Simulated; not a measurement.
**How far PBE and r2SCAN part for CdTe, isotropic strain +0.77 %**

Start from CdTe in the wurtzite structure (space group P6_3mc, No. 186; a = 4.675 Å, c = 7.666 Å; a cell from a computed database, its experimental status unchecked).

(Cell as relaxed with PBE.)

Levels (PAW, earlier PAW set): PBE (420 eV, spin-orbit coupling left out); r2SCAN (500 eV, no spin-orbit coupling).

Each level relaxes its own structure.

| base | PBE | r2SCAN |
|---|---|---|
| volume per atom | 36.27 Å³ | 35.29 Å³ |
| lattice parameter a | 4.675 Å | 4.632 Å |
| band gap | 0.61 eV | 1.21 eV |

The change: every lattice vector is stretched by 0.77 %; the atoms relax in the strained cell.

| quantity | PBE | r2SCAN |
|---|---|---|
| shift of the gap caused by the change | -0.07 eV | ? |
| electron mass | 0.050 mₑ along c, 0.053 mₑ across (at Γ) | ? |
| mean gap deformation potential ΔEg/Δln V | -3.0 eV | ? |

### Question
Predict the r2SCAN column.

### Answer

- shift of the gap caused by the change, r2SCAN: -0.08 eV
- electron mass, r2SCAN: 0.083 mₑ along c, 0.093 mₑ across (at Γ)
- mean gap deformation potential ΔEg/Δln V, r2SCAN: -3.3 eV

PBE's mean gap deformation potential ΔEg/Δln V lies 0.3 eV above r2SCAN's. Neither level is exact; r2SCAN is the comparison here, not a measurement.

With Te present, leaving out spin-orbit coupling can change the band edges. Effective masses come from finite differences of ±0.01 Å⁻¹. Whether these cells are dynamically stable was not tested. This is not the structure that CdTe has at room temperature and ambient pressure.
